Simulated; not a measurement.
Band offset of BaTiO3/SrZrO3 (001) on SrZrO3 by the potential line-up, from a (001) superlattice of 4 unit cells of BaTiO3 and 4 of SrZrO3 (both in the cubic perovskite type), in-plane lattice that of SrZrO3; the last plane of SrZrO3 is replaced by that of BaTiO3, so both interfaces are alike; the cell holds Ba4O24Ti5Sr4Zr3 (BaTiO3 and SrZrO3 held in this type, which need not be the stable form; untilted and non-polar, as the cell's symmetry holds it, where a distortion can lie lower). Offsets are the edge of SrZrO3 less that of BaTiO3.

Values marked by level come from PBE (plane waves to 420 eV, PAW); HSE06 (plane waves to 420 eV, PAW). Geometries and values that name no level are of the first. Scalar-relativistic, without spin–orbit coupling; the runs are not spin-polarised; PBE gaps are too small against experiment. Its k-point mesh 6×6×1, Fermi–Dirac width 0.01 eV. HSE06 ran on meshes of its own (5×5×5); its edges and gaps are taken over the mesh and over extra points off it, mostly where PBE has its edges.

| quantity (eV) | BaTiO3 | SrZrO3 |
|---|---|---|
| valence edge over the bulk's mean potential (HSE06) | 3.192 | 4.367 |
| conduction edge over the same (HSE06) | 6.125 | 9.185 |

In the superlattice the mean electrostatic potential energy in SrZrO3 lies -1.287 eV against that in BaTiO3 (PBE).

Problem. Work out the offsets and the type of alignment.

Solution. Valence: 4.367 − (3.192) + (-1.287) = -0.11 eV. Conduction: 9.185 − (6.125) + (-1.287) = +1.77 eV. The junction is type I (straddling).
